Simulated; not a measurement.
Run on MgSiH2O4 (Pm, 8 atoms in the cell): zone-centre phonon calculation.

Level of theory: LDA (PW92), PAW files made with PBE (plane waves).

```yaml
crystal:
  lattice:
    - [4.33505, 0.00000, 0.00000]
    - [0.00000, 2.85961, 0.00000]
    - [-0.27989, 0.00000, 4.79298]
  atoms:
    - { symbol: Mg, position: [0.50036, 0.50000, 0.47539] }
    - { symbol: Si, position: [0.00098, 0.00000, 0.00247] }
    - { symbol: H, position: [0.97852, 0.00000, 0.51691] }
    - { symbol: H, position: [0.46535, 0.50000, 0.97146] }
    - { symbol: O, position: [0.22371, 0.00000, 0.30909] }
    - { symbol: O, position: [0.24809, 0.50000, 0.85942] }
    - { symbol: O, position: [0.80259, 0.00000, 0.65865] }
    - { symbol: O, position: [0.77189, 0.50000, 0.10642] }
```

Reference input (self-consistent single point, DFT, LDA (PW92), plane waves, PAW files made with PBE): kpoints.mp_grid.grid = 4 6 4; hamiltonian.xc = lda; hamiltonian.pseudopotentials = {kind: paw} (the program's default PAW files); scf.occupations.method = fixed. This run's input differs from it in these lines:

```diff
@@ -21,6 +21,6 @@
   occupations: { method: fixed }
-output:
-  forces: true
-  eigenvalues: true
-  stress: true
+phonons:
+  method: dfpt
+  dielectric: true
+  rigid_motions: translations
```

The program printed (abridged):

```
SCF iter   1: F=—  HF=-4772.303811 eV  |F-HF|=—  |Δ(HF+E_count)|=         —  Δρ=1.07e-1  dr2=7.13e0  ethr=3.10e-3  ⟨swp⟩=5.0  Hψ=6115  notcnv=0  defer=292
all-band conjugate gradients solve this SCF's bands
preconditioner: auto → none
SCF iter   2: F=—  HF=-4770.114300 eV  |F-HF|=—  |Δ(HF+E_count)|=    2.19e0  Δρ=5.64e-2  dr2=1.02e0  ethr=3.10e-3  ⟨swp⟩=3.2  Hψ=3260  notcnv=0  defer=295
SCF iter   3: F=—  HF=-4769.904775 eV  |F-HF|=—  |Δ(HF+E_count)|=   2.10e-1  Δρ=2.15e-2  dr2=1.95e-1  ethr=2.54e-3  ⟨swp⟩=2.1  Hψ=2656  notcnv=0  defer=270
   [... lines left out ...]
SCF iter   9: F=—  HF=-4769.879381 eV  |F-HF|=—  |Δ(HF+E_count)|=   5.33e-7  Δρ=1.24e-5  dr2=4.28e-8  ethr=7.15e-9  ⟨swp⟩=2.0  Hψ=2009  notcnv=0  defer=153
SCF iter  10: F=—  HF=-4769.879381 eV  |F-HF|=—  |Δ(HF+E_count)|=   2.03e-8  Δρ=3.47e-6  dr2=4.19e-9  ethr=1.07e-10  ⟨swp⟩=2.0  Hψ=2323  notcnv=0  defer=153
SCF iter  11: F=—  HF=-4769.879381 eV  |F-HF|=—  |Δ(HF+E_count)|=   1.49e-9  Δρ=3.46e-6  dr2=5.75e-9  ethr=1.05e-11  ⟨swp⟩=2.8  Hψ=2262  notcnv=0  defer=153
SCF iter  12: F=-4769.879381 eV  HF=-4769.879381 eV  |F-HF|=8.46e-11  |Δ(HF+E_count)|=   1.46e-9  Δρ=4.67e-7  dr2=9.56e-11  ethr=1.00e-12  ⟨swp⟩=13.6  Hψ=11385  notcnv=0
SCF 1 converged in 12 iterations: F = -4769.879381 eV  dr2 = 9.56e-11
DFPT response loops at Γ: preconditioner auto → none (the input reference at scf.mixing.eps_inf says where Resta's filter doesn't serve); β = 0.50 …
── the response to a field inside a basis, on 4×6×4 k-points: an SCF that follows is theirs, and a resumed run solves both again ──
Crystal: 8 atoms, lattice volume = 59.416 Å³
Bands: 21, of which v1, the nominal top of the filled ones, is band 20 counted from 1 (19 counted from 0)
k-points: 24 of 96 (time reversal used)
Initial density: handed on by an earlier stage of this run
Initial wavefunctions: pseudopotential atomic-orbital guess (no wavefunctions were taken with the density)
Eigensolver: Dense (24 Hₖ)
   [... lines left out ...]
Free energy (F): -4769.879381 eV
Fermi energy:    6.530794 eV
   [... lines left out ...]
        252.19      1             4.6724
        264.15      1             0.2092
        300.24      1             0.3874
   [... 18 lines left out ...]
  optical modes at Γ + LO–TO along q̂ = [0.0000, 0.0000, 1.0000]:
      ω (cm⁻¹)  modes    IR ((D/Å)²/amu)
        219.58      1             9.4634
        267.01      1             0.1674
        281.63      1             1.3432
   [... 18 lines left out ...]
```

The ground state converged in 12 iterations; the run's two self-consistent cycles took 16 together.

Summary of the result:
- Free energy E − TS (on the zero of these files): -4769.8794 eV
- Top of the valence band (on the code's own zero): 6.53 eV
- Gap on the k-point mesh: 4.70 eV
- Zone-centre frequencies (cm⁻¹; negative means imaginary): 0, 0, 0, 220, 252, 282, 306, 346, 376, 422, 454, 460, 493, 540, 557, 633, 656, 746, 1013, 1274, 1290, 1433, 2292, 2366
- ε∞ at this k-point mesh, which may be far from converged in small-gap cells (xx, yy, zz): 3.31, 3.16, 3.21
- Born charges at this mesh (mean of the diagonal, e): Mg 2.12, Si 3.70, H 0.85, H 0.89, O -1.92, O -1.89, O -1.79, O -1.97

The starting cell comes from a database of computed structures (which also holds hypothetical and non-ambient phases and stackings), without a prior relaxation at this level. The frequencies listed for the zone centre hold no LO-TO term.

Cost on one core of a shared machine: roughly 2 min.

Keys are those of the program.
